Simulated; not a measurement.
Start from WC (space group P-6m2, No. 187; a = 2.913 Å, c = 2.837 Å).

Computed with DFT with r2SCAN, PAW potentials and a 500 eV plane-wave cutoff, no spin-orbit coupling, earlier PAW set.

For the base:

| Item | Result |
|---|---|
| c/a ratio | 0.974 |
| Volume per atom | 10.42 Å³ |

The change: O takes the place of C on all its sites, then cell and atoms are relaxed.

Q: Predict the new c/a ratio and volume per atom.

A: The c/a ratio increases by 0.260 (0.974 → 1.234); the volume per atom goes up by 0.39 Å³ to 10.81 Å³.

No phonon test of stability was made. As relaxed here, WO is a hypothetical phase, not in the database extracts checked. The final runs are not spin-polarised. WO kept the parent's space group (P-6m2) and atomic sites on relaxing, but its cell changed shape markedly.
